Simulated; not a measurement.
Starting structure for a constructed model of the (0001) surface of wurtzite GaN, Ga-terminated, 2x2 Al adatom at H3 (bottom of the slab: 3 H on 4 bottom sites).

```xyz
44
Lattice="6.4370 0.0000 0.0000 -3.2185 5.5746 0.0000 0.0000 0.0000 30.0000" Properties=species:S:1:pos:R:3 pbc="T T T"
N      1.6092     0.9291     9.1153
N      4.8277     0.9291     9.1153
N      0.0000     3.7164     9.1153
N      3.2185     3.7164     9.1153
Ga     0.0000     1.8582     9.7616
Ga     3.2185     1.8582     9.7616
Ga    -1.6092     4.6455     9.7616
Ga     1.6092     4.6455     9.7616
N      0.0000     1.8582    11.7368
N      3.2185     1.8582    11.7368
N     -1.6092     4.6455    11.7368
N      1.6092     4.6455    11.7368
Ga     1.6092     0.9291    12.3831
Ga     4.8277     0.9291    12.3831
Ga     0.0000     3.7164    12.3831
Ga     3.2185     3.7164    12.3831
N      1.6092     0.9291    14.3584
N      4.8277     0.9291    14.3584
N      0.0000     3.7164    14.3584
N      3.2185     3.7164    14.3584
Ga     0.0000     1.8582    15.0047
Ga     3.2185     1.8582    15.0047
Ga    -1.6092     4.6455    15.0047
Ga     1.6092     4.6455    15.0047
N      0.0000     1.8582    16.9799
N      3.2185     1.8582    16.9799
N     -1.6092     4.6455    16.9799
N      1.6092     4.6455    16.9799
Ga     1.6092     0.9291    17.6262
Ga     4.8277     0.9291    17.6262
Ga     0.0000     3.7164    17.6262
Ga     3.2185     3.7164    17.6262
N      1.6092     0.9291    19.6015
N      4.8277     0.9291    19.6015
N      0.0000     3.7164    19.6015
N      3.2185     3.7164    19.6015
Ga     0.0000     1.8582    20.2478
Ga     3.2185     1.8582    20.2478
Ga    -1.6092     4.6455    20.2478
Ga     1.6092     4.6455    20.2478
H      1.6092     0.9291     8.0353
H      4.8277     0.9291     8.0353
H      0.0000     3.7164     8.0353
Al    -1.6092     2.7873    21.9647
```

These are PBE (plane waves to 420 eV, PAW) values and carry that method's errors.

Slab: 44 atoms, 13.9 Å thick at the start with caps and adatoms (thin: gaps and levels are the slab's own); k 4x4x1, smearing 0.025 eV, dipole-corrected; 8 atoms held, the rest relaxed; held to the start's symmetry, so lower structures may exist; no spin, no spin-orbit, no U. Held atoms (counted from 1): 9, 10, 11, 12, 13, 14, 15, 16.

Q: Which atoms move most when this structure relaxes, how far, and what energy is gained?

A: the energy falls by 1.22 eV. In PBE it lies 0.07 eV a 1x1 cell over the lowest computed structure of the same composition (2x2 Al adatom at T4). Moves over a fifth of the largest (Å, atoms counted from 1):

```json
[
 {"atom": "Ga40", "Δx": "0.00", "Δy": "0.00", "Δz": "-0.38"},
 {"atom": "Ga37", "Δx": "0.02", "Δy": "-0.01", "Δz": "0.19"},
 {"atom": "Ga38", "Δx": "-0.02", "Δy": "-0.01", "Δz": "0.19"},
 {"atom": "Ga39", "Δx": "0.00", "Δy": "0.03", "Δz": "0.19"},
 {"atom": "Al44", "Δx": "0.00", "Δy": "0.00", "Δz": "0.16"},
 {"atom": "H41", "Δx": "-0.01", "Δy": "0.01", "Δz": "0.11"},
 {"atom": "H42", "Δx": "0.01", "Δy": "0.01", "Δz": "0.11"},
 {"atom": "H43", "Δx": "0.00", "Δy": "-0.02", "Δz": "0.11"},
 {"atom": "Ga6", "Δx": "0.00", "Δy": "0.08", "Δz": "-0.01"},
 {"atom": "Ga7", "Δx": "-0.07", "Δy": "-0.04", "Δz": "-0.01"},
 {"atom": "Ga8", "Δx": "0.07", "Δy": "-0.04", "Δz": "-0.01"},
 {"atom": "N33", "Δx": "0.00", "Δy": "0.00", "Δz": "0.08"}
]
```

Path of the relaxation:

```tsv
step	E − E_final (eV)
1	1.220
2	0.316
3	0.058
4	0.007
6	0.000
```
